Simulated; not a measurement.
Cell and atoms of amorphous Ge-Sb-Te (Ge$_{20}$Sb$_{20}$Te$_{50}$): The frame is taken from the quench, at a set temperature of 495 K (mean kinetic temperature of the ramp that ends there 547 K), run with the CHGNet potential and a short-range wall. The volume is set by the preparation, not predicted. It is a model cell: composition and starting density were chosen by hand, and all elements were melted together. Levels lie close to the Fermi energy in this frame, and no moments were tried. The stretch lasted under a few ps.

```yaml
crystal:
  lattice:
    - [14.36490, 0.00000, 0.00000]
    - [0.00000, 14.36490, 0.00000]
    - [0.00000, 0.00000, 14.36490]
  atoms:
    - { symbol: Ge, position: [0.39685, 0.06951, 0.12010] }
    - { symbol: Ge, position: [0.27771, 0.86331, 0.47274] }
    - { symbol: Ge, position: [0.97461, 0.12718, 0.43539] }
    - { symbol: Ge, position: [0.74081, 0.22522, 0.71798] }
    - { symbol: Ge, position: [0.18387, 0.59715, 0.82092] }
    - { symbol: Ge, position: [0.16684, 0.19463, 0.31927] }
    - { symbol: Ge, position: [0.25732, 0.85437, 0.24064] }
    - { symbol: Ge, position: [0.89963, 0.98322, 0.06126] }
    - { symbol: Ge, position: [0.48501, 0.75207, 0.37931] }
    - { symbol: Ge, position: [0.99144, 0.73381, 0.30336] }
    - { symbol: Ge, position: [0.65960, 0.48146, 0.89304] }
    - { symbol: Ge, position: [0.99040, 0.65307, 0.65026] }
    - { symbol: Ge, position: [0.99014, 0.27165, 0.00050] }
    - { symbol: Ge, position: [0.33457, 0.22142, 0.71664] }
    - { symbol: Ge, position: [0.44806, 0.63252, 0.02749] }
    - { symbol: Ge, position: [0.46484, 0.43578, 0.44365] }
    - { symbol: Ge, position: [0.85172, 0.72185, 0.55659] }
    - { symbol: Ge, position: [0.45853, 0.33291, 0.67414] }
    - { symbol: Ge, position: [0.48780, 0.30327, 0.13175] }
    - { symbol: Ge, position: [0.76544, 0.31024, 0.18265] }
    - { symbol: Sb, position: [0.09906, 0.87768, 0.00649] }
    - { symbol: Sb, position: [0.04069, 0.41674, 0.67859] }
    - { symbol: Sb, position: [0.07588, 0.53006, 0.02134] }
    - { symbol: Sb, position: [0.80653, 0.92442, 0.34711] }
    - { symbol: Sb, position: [0.22203, 0.39869, 0.26560] }
    - { symbol: Sb, position: [0.64109, 0.52094, 0.43177] }
    - { symbol: Sb, position: [0.56156, 0.14366, 0.00842] }
    - { symbol: Sb, position: [0.52053, 0.95391, 0.22359] }
    - { symbol: Sb, position: [0.50994, 0.05496, 0.71264] }
    - { symbol: Sb, position: [0.96748, 0.97007, 0.69581] }
    - { symbol: Sb, position: [0.89421, 0.75251, 0.92539] }
    - { symbol: Sb, position: [0.59077, 0.78918, 0.55961] }
    - { symbol: Sb, position: [0.60398, 0.76547, 0.79802] }
    - { symbol: Sb, position: [0.25599, 0.99848, 0.74723] }
    - { symbol: Sb, position: [0.23459, 0.26052, 0.54437] }
    - { symbol: Sb, position: [0.68562, 0.32827, 0.01033] }
    - { symbol: Sb, position: [0.47313, 0.47613, 0.81522] }
    - { symbol: Sb, position: [0.71431, 0.16037, 0.44648] }
    - { symbol: Sb, position: [0.13261, 0.22678, 0.87297] }
    - { symbol: Sb, position: [0.80812, 0.57863, 0.27412] }
    - { symbol: Te, position: [0.42016, 0.26048, 0.39395] }
    - { symbol: Te, position: [0.62876, 0.69395, 0.98630] }
    - { symbol: Te, position: [0.28579, 0.24369, 0.15773] }
    - { symbol: Te, position: [0.16523, 0.00125, 0.40474] }
    - { symbol: Te, position: [0.44516, 0.96222, 0.40132] }
    - { symbol: Te, position: [0.53598, 0.23706, 0.53851] }
    - { symbol: Te, position: [0.19694, 0.68683, 0.02893] }
    - { symbol: Te, position: [0.18906, 0.75370, 0.38899] }
    - { symbol: Te, position: [0.05174, 0.81370, 0.79326] }
    - { symbol: Te, position: [0.89998, 0.71441, 0.11832] }
    - { symbol: Te, position: [0.28242, 0.89682, 0.90439] }
    - { symbol: Te, position: [0.31511, 0.14016, 0.87704] }
    - { symbol: Te, position: [0.49667, 0.91879, 0.02350] }
    - { symbol: Te, position: [0.64614, 0.97281, 0.49317] }
    - { symbol: Te, position: [0.05898, 0.23177, 0.17232] }
    - { symbol: Te, position: [0.70376, 0.87430, 0.19500] }
    - { symbol: Te, position: [0.67276, 0.51877, 0.09058] }
    - { symbol: Te, position: [0.06606, 0.29181, 0.44340] }
    - { symbol: Te, position: [0.41450, 0.71868, 0.20977] }
    - { symbol: Te, position: [0.57087, 0.16926, 0.24486] }
    - { symbol: Te, position: [0.40228, 0.86105, 0.67632] }
    - { symbol: Te, position: [0.41766, 0.66300, 0.84441] }
    - { symbol: Te, position: [0.29949, 0.51824, 0.42862] }
    - { symbol: Te, position: [0.85546, 0.37014, 0.65001] }
    - { symbol: Te, position: [0.10140, 0.12124, 0.67566] }
    - { symbol: Te, position: [0.87695, 0.42980, 0.03395] }
    - { symbol: Te, position: [0.39095, 0.44080, 0.05249] }
    - { symbol: Te, position: [0.04752, 0.06758, 0.98762] }
    - { symbol: Te, position: [0.20882, 0.00832, 0.12285] }
    - { symbol: Te, position: [0.87559, 0.22541, 0.83528] }
    - { symbol: Te, position: [0.55253, 0.47864, 0.25255] }
    - { symbol: Te, position: [0.85306, 0.95067, 0.88433] }
    - { symbol: Te, position: [0.77252, 0.38506, 0.36342] }
    - { symbol: Te, position: [0.20097, 0.42519, 0.90127] }
    - { symbol: Te, position: [0.69364, 0.71221, 0.36842] }
    - { symbol: Te, position: [0.05760, 0.52830, 0.23149] }
    - { symbol: Te, position: [0.97830, 0.92288, 0.25857] }
    - { symbol: Te, position: [0.17593, 0.61842, 0.63360] }
    - { symbol: Te, position: [0.86053, 0.15307, 0.29695] }
    - { symbol: Te, position: [0.94112, 0.89016, 0.52978] }
    - { symbol: Te, position: [0.46525, 0.64506, 0.53011] }
    - { symbol: Te, position: [0.55664, 0.22713, 0.81325] }
    - { symbol: Te, position: [0.63351, 0.54214, 0.72158] }
    - { symbol: Te, position: [0.75950, 0.80522, 0.70519] }
    - { symbol: Te, position: [0.95034, 0.57559, 0.47861] }
    - { symbol: Te, position: [0.77063, 0.13382, 0.07229] }
    - { symbol: Te, position: [0.93207, 0.56202, 0.79421] }
    - { symbol: Te, position: [0.85803, 0.14395, 0.57887] }
    - { symbol: Te, position: [0.62190, 0.98562, 0.86079] }
    - { symbol: Te, position: [0.24798, 0.40927, 0.66467] }
```

Calculation: PBE-D3(BJ), scalar-relativistic without spin-orbit coupling, PAW (unnamed code default set, large-core Te) (plane waves to 420 eV). Sampling: the zone centre alone; Fermi-Dirac width 0.05 eV; no spin polarisation. One k-point is coarse where levels lie close to the Fermi energy, as here: forces can move by some tenths of an eV/Å on a denser mesh.

What static pressure (without the ions' kinetic part) does the frame have on this sampling and cutoff?

0.53 GPa

Which atoms bear the largest forces, and how large is the r.m.s. force component?

Te48 (3.81 eV/Å along [-0.49, -0.76, -0.42]), Ge2 (3.47 eV/Å along [0.54, 0.67, 0.51]), Te43 (1.73 eV/Å along [0.73, -0.21, -0.65]), Te80 (1.72 eV/Å along [0.15, -0.48, -0.87]), Te62 (1.69 eV/Å along [-0.99, -0.10, -0.05]), Te45 (1.45 eV/Å along [-0.55, -0.26, 0.80]), Te58 (1.43 eV/Å along [-0.71, 0.67, 0.23]), Sb21 (1.42 eV/Å along [0.35, -0.82, -0.44]). The r.m.s. component is 0.60 eV/Å.
